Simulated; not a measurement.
Time series of an NVE run of Ru (hcp), cell Ru48, started from the crystal, at a fixed volume set by an earlier stage with a target of 2 GPa [in the run: it stayed crystalline; density 12.23 g/cm³]. Level of theory: PBE (plane waves, PAW). Free energies are counted from the first row's. The run used a single k-point. On its last frame a denser k-mesh moved the forces by 0.077 eV/Å rms, the static pressure by 0.39 GPa and the free energy by 11 meV/atom, which is about how far such values are converged.

| t (fs) | F − F0 (eV) | E_kin (eV) | P (GPa) |
|---|---|---|---|
| 0.0 | 0.000 | 1.813 | 2.54 |
| 96.0 | 0.149 | 1.664 | 2.65 |
| 192.0 | 0.181 | 1.633 | 2.53 |
| 288.0 | -0.054 | 1.867 | 2.39 |
| 384.0 | -0.094 | 1.906 | 2.36 |
| 480.0 | 0.171 | 1.643 | 2.62 |
| 576.0 | -0.024 | 1.837 | 2.48 |
| 672.0 | 0.095 | 1.719 | 2.52 |
| 768.0 | -0.100 | 1.912 | 2.36 |
| 864.0 | 0.334 | 1.481 | 2.77 |
| 960.0 | 0.101 | 1.712 | 2.60 |
| 1056.0 | -0.349 | 2.159 | 2.18 |
| 1152.0 | 0.140 | 1.674 | 2.67 |
| 1248.0 | -0.103 | 1.915 | 2.46 |
| 1344.0 | -0.148 | 1.960 | 2.43 |
| 1440.0 | -0.058 | 1.871 | 2.40 |
| 1536.0 | -0.151 | 1.963 | 2.34 |
| 1632.0 | -0.085 | 1.898 | 2.42 |
| 1728.0 | -0.209 | 2.021 | 2.40 |
| 1824.0 | -0.407 | 2.217 | 2.20 |
| 1920.0 | -0.196 | 2.008 | 2.33 |
| 2016.0 | 0.016 | 1.797 | 2.53 |
| 2112.0 | -0.079 | 1.892 | 2.38 |
| 2208.0 | -0.070 | 1.882 | 2.47 |
| 2304.0 | -0.230 | 2.041 | 2.36 |
| 2400.0 | 0.049 | 1.765 | 2.59 |
| 2496.0 | -0.034 | 1.846 | 2.52 |
| 2592.0 | -0.119 | 1.931 | 2.45 |
| 2688.0 | 0.105 | 1.709 | 2.62 |
| 2784.0 | -0.341 | 2.151 | 2.23 |
| 2880.0 | 0.211 | 1.603 | 2.67 |
| 2976.0 | -0.273 | 2.083 | 2.28 |
| 3072.0 | -0.020 | 1.833 | 2.53 |
| 3168.0 | -0.124 | 1.936 | 2.43 |
| 3264.0 | -0.122 | 1.934 | 2.42 |
| 3360.0 | 0.056 | 1.757 | 2.61 |
| 3456.0 | -0.004 | 1.816 | 2.56 |
| 3552.0 | 0.007 | 1.806 | 2.53 |
| 3648.0 | 0.153 | 1.660 | 2.64 |
| 3744.0 | 0.189 | 1.624 | 2.67 |
| 3840.0 | -0.055 | 1.867 | 2.39 |
| 3936.0 | 0.181 | 1.633 | 2.62 |
| 4032.0 | -0.134 | 1.946 | 2.45 |
| 4128.0 | 0.201 | 1.613 | 2.64 |
| 4224.0 | 0.347 | 1.467 | 2.67 |
| 4320.0 | 0.183 | 1.631 | 2.55 |
| 4416.0 | 0.237 | 1.577 | 2.76 |
| 4512.0 | 0.247 | 1.567 | 2.76 |
| 4608.0 | -0.164 | 1.975 | 2.42 |
| 4704.0 | -0.212 | 2.023 | 2.33 |
| 4800.0 | 0.026 | 1.786 | 2.60 |
| 4896.0 | -0.062 | 1.873 | 2.45 |
| 4992.0 | 0.064 | 1.749 | 2.57 |
| 5088.0 | 0.178 | 1.636 | 2.68 |
| 5184.0 | -0.172 | 1.983 | 2.41 |
| 5280.0 | -0.208 | 2.020 | 2.41 |
| 5376.0 | -0.302 | 2.112 | 2.32 |
| 5472.0 | -0.152 | 1.964 | 2.44 |
| 5568.0 | -0.048 | 1.859 | 2.48 |
| 5664.0 | 0.074 | 1.739 | 2.63 |
| 5760.0 | 0.095 | 1.718 | 2.67 |
| 5856.0 | 0.007 | 1.806 | 2.60 |
| 5952.0 | -0.265 | 2.077 | 2.35 |
| 6048.0 | -0.422 | 2.231 | 2.24 |
| 6144.0 | -0.053 | 1.865 | 2.49 |
| 6240.0 | 0.126 | 1.687 | 2.55 |
| 6336.0 | -0.082 | 1.894 | 2.35 |
| 6432.0 | -0.158 | 1.969 | 2.38 |
| 6528.0 | 0.279 | 1.536 | 2.80 |
| 6624.0 | -0.316 | 2.125 | 2.28 |
| 6720.0 | 0.133 | 1.681 | 2.60 |
| 6816.0 | -0.118 | 1.928 | 2.41 |

Q: Estimate the mean temperature and pressure of the run and judge its energy conservation.

A: With 3N − 3 = 141 degrees of freedom, T = 2⟨E_kin⟩/((3N − 3)k_B) = 303 K over all steps; mean pressure 2.49 ± 0.01 GPa (statistical error only; the k-mesh error is far larger); F + E_kin drifts by 0.00 meV/atom per ps, negligible against the kinetic energy of 38 meV/atom.
